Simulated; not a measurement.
A (16,0) carbon nanotube, off equilibrium:

```
CELL_PARAMETERS angstrom
     24.00000     0.00000     0.00000
      0.00000    24.00000     0.00000
      0.00000     0.00000     4.27124
ATOMIC_POSITIONS crystal
  C  0.76165 0.50000 0.66667
  C  0.75662 0.55105 0.83333
  C  0.76165 0.50000 0.33333
  C  0.74173 0.60013 0.66667
  C  0.71755 0.64537 0.83333
  C  0.75662 0.55105 0.16667
  C  0.74173 0.60013 0.33333
  C  0.68501 0.68501 0.66667
  C  0.64537 0.71755 0.83333
  C  0.71755 0.64537 0.16667
  C  0.68501 0.68501 0.33333
  C  0.60013 0.74173 0.66667
  C  0.55105 0.75662 0.83333
  C  0.64537 0.71755 0.16667
  C  0.60013 0.74173 0.33333
  C  0.50000 0.76165 0.66667
  C  0.44895 0.75662 0.83333
  C  0.55105 0.75662 0.16667
  C  0.50000 0.76165 0.33333
  C  0.39987 0.74173 0.66667
  C  0.35463 0.71755 0.83333
  C  0.44895 0.75662 0.16667
  C  0.39987 0.74173 0.33333
  C  0.31498 0.68501 0.66667
  C  0.28245 0.64537 0.83333
  C  0.35463 0.71755 0.16667
  C  0.31498 0.68501 0.33333
  C  0.25827 0.60013 0.66667
  C  0.24338 0.55105 0.83333
  C  0.28245 0.64537 0.16667
  C  0.25827 0.60013 0.33333
  C  0.23835 0.50000 0.66667
  C  0.24338 0.44895 0.83333
  C  0.24338 0.55105 0.16667
  C  0.23835 0.50000 0.33333
  C  0.25827 0.39987 0.66667
  C  0.28245 0.35463 0.83333
  C  0.24338 0.44895 0.16667
  C  0.25827 0.39987 0.33333
  C  0.31498 0.31498 0.66667
  C  0.35463 0.28245 0.83333
  C  0.28245 0.35463 0.16667
  C  0.31498 0.31498 0.33333
  C  0.39987 0.25827 0.66667
  C  0.44895 0.24338 0.83333
  C  0.35463 0.28245 0.16667
  C  0.39987 0.25827 0.33333
  C  0.50000 0.23835 0.66667
  C  0.55105 0.24338 0.83333
  C  0.44895 0.24338 0.16667
  C  0.50000 0.23835 0.33333
  C  0.60013 0.25827 0.66667
  C  0.64537 0.28245 0.83333
  C  0.55105 0.24338 0.16667
  C  0.60013 0.25827 0.33333
  C  0.68501 0.31498 0.66667
  C  0.71755 0.35463 0.83333
  C  0.64537 0.28245 0.16667
  C  0.68501 0.31498 0.33333
  C  0.74173 0.39987 0.66667
  C  0.75662 0.44895 0.83333
  C  0.71755 0.35463 0.16667
  C  0.74173 0.39987 0.33333
  C  0.75662 0.44895 0.16667
```

The numbers are results of PBE (plane waves to 420 eV, PAW), not measurements. Mesh 1×1×18. No spin polarisation. It repeats along c; a and b span vacuum. An idealised model, rolled from the flat sheet. Fermi–Dirac width 0.05 eV.

What forces act on the atoms (eV/Å, in the order given)?


| atom | Fx | Fy | Fz |
|---|---|---|---|
| C1 | 0.031 | 0.000 | -0.079 |
| C2 | 0.030 | 0.006 | 0.079 |
| C3 | 0.031 | 0.000 | 0.079 |
| C4 | 0.029 | 0.012 | -0.079 |
| C5 | 0.026 | 0.017 | 0.079 |
| C6 | 0.030 | 0.006 | -0.079 |
| C7 | 0.029 | 0.012 | 0.079 |
| C8 | 0.022 | 0.022 | -0.079 |
| C9 | 0.017 | 0.026 | 0.079 |
| C10 | 0.026 | 0.017 | -0.079 |
| C11 | 0.022 | 0.022 | 0.079 |
| C12 | 0.012 | 0.029 | -0.079 |
| C13 | 0.006 | 0.030 | 0.079 |
| C14 | 0.017 | 0.026 | -0.079 |
| C15 | 0.012 | 0.029 | 0.079 |
| C16 | 0.000 | 0.031 | -0.079 |
| C17 | -0.006 | 0.030 | 0.079 |
| C18 | 0.006 | 0.030 | -0.079 |
| C19 | 0.000 | 0.031 | 0.079 |
| C20 | -0.012 | 0.029 | -0.079 |
| C21 | -0.017 | 0.026 | 0.079 |
| C22 | -0.006 | 0.030 | -0.079 |
| C23 | -0.012 | 0.029 | 0.079 |
| C24 | -0.022 | 0.022 | -0.079 |
| C25 | -0.026 | 0.017 | 0.079 |
| C26 | -0.017 | 0.026 | -0.079 |
| C27 | -0.022 | 0.022 | 0.079 |
| C28 | -0.029 | 0.012 | -0.079 |
| C29 | -0.030 | 0.006 | 0.079 |
| C30 | -0.026 | 0.017 | -0.079 |
| C31 | -0.029 | 0.012 | 0.079 |
| C32 | -0.031 | 0.000 | -0.079 |
| C33 | -0.030 | -0.006 | 0.079 |
| C34 | -0.030 | 0.006 | -0.079 |
| C35 | -0.031 | 0.000 | 0.079 |
| C36 | -0.029 | -0.012 | -0.079 |
| C37 | -0.026 | -0.017 | 0.079 |
| C38 | -0.030 | -0.006 | -0.079 |
| C39 | -0.029 | -0.012 | 0.079 |
| C40 | -0.022 | -0.022 | -0.079 |
| C41 | -0.017 | -0.026 | 0.079 |
| C42 | -0.026 | -0.017 | -0.079 |
| C43 | -0.022 | -0.022 | 0.079 |
| C44 | -0.012 | -0.029 | -0.079 |
| C45 | -0.006 | -0.030 | 0.079 |
| C46 | -0.017 | -0.026 | -0.079 |
| C47 | -0.012 | -0.029 | 0.079 |
| C48 | 0.000 | -0.031 | -0.079 |
| C49 | 0.006 | -0.030 | 0.079 |
| C50 | -0.006 | -0.030 | -0.079 |
| C51 | 0.000 | -0.031 | 0.079 |
| C52 | 0.012 | -0.029 | -0.079 |
| C53 | 0.017 | -0.026 | 0.079 |
| C54 | 0.006 | -0.030 | -0.079 |
| C55 | 0.012 | -0.029 | 0.079 |
| C56 | 0.022 | -0.022 | -0.079 |
| C57 | 0.026 | -0.017 | 0.079 |
| C58 | 0.017 | -0.026 | -0.079 |
| C59 | 0.022 | -0.022 | 0.079 |
| C60 | 0.029 | -0.012 | -0.079 |
| C61 | 0.030 | -0.006 | 0.079 |
| C62 | 0.026 | -0.017 | -0.079 |
| C63 | 0.029 | -0.012 | 0.079 |
| C64 | 0.030 | -0.006 | -0.079 |
